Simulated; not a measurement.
Consider IrO₂ in the rutile structure (space group P4_2/mnm, No. 136; a = 4.488 Å, c = 3.162 Å). Axes: x, y, z lie along a, b, c of the conventional cell.

Structures relaxed with r2SCAN (plane waves to 500 eV, PAW, no spin-orbit coupling), earlier PAW set.

Base:

Simulated powder pattern, Mo Kα, λ = 0.71073 Å (kinematic, ideal powder, no thermal factors, no anomalous dispersion; the 10 strongest lines at most, above 2 %, up to 2θ = 40°):

| 2θ (°) | I/Imax (%) | hkl |
|---|---|---|
| 12.86 | 99 | (110) |
| 15.81 | 100 | (101) |
| 18.23 | 31 | (200) |
| 24.21 | 80 | (211) |
| 25.89 | 18 | (220) |
| 29.00 | 20 | (310) |
| 29.09 | 23 | (112) |
| 30.47 | 23 | (301) |
| 35.74 | 20 | (321) |
| 39.33 | 16 | (312) |

One thing is altered: uniaxial stress, 8 GPa compression along z; all other stress components relax to zero.

Question: Predict the new powder pattern.

Answer: 
Simulated powder pattern, Mo Kα, λ = 0.71073 Å (kinematic, ideal powder, no thermal factors, no anomalous dispersion; the 10 strongest lines at most, above 2 %, up to 2θ = 40°):

| 2θ (°) | I/Imax (%) | hkl |
|---|---|---|
| 12.79 | 100 | (110) |
| 15.95 | 98 | (101) |
| 18.12 | 31 | (200) |
| 24.23 | 80 | (211) |
| 25.74 | 18 | (220) |
| 28.84 | 21 | (310) |
| 29.44 | 22 | (112) |
| 30.42 | 23 | (301) |
| 35.64 | 20 | (321) |
| 39.50 | 16 | (312) |

The indices refer to the base's conventional cell; one index is shown for lines that coincide.

Load acts through the strain it causes; cell and atoms are relaxed under it. Stability under load was not tested beyond the relaxation. No Hubbard U is applied, and correlation can decide whether such a compound is a metal. All final runs are without spin polarisation.

The program is an electronic-structure code.
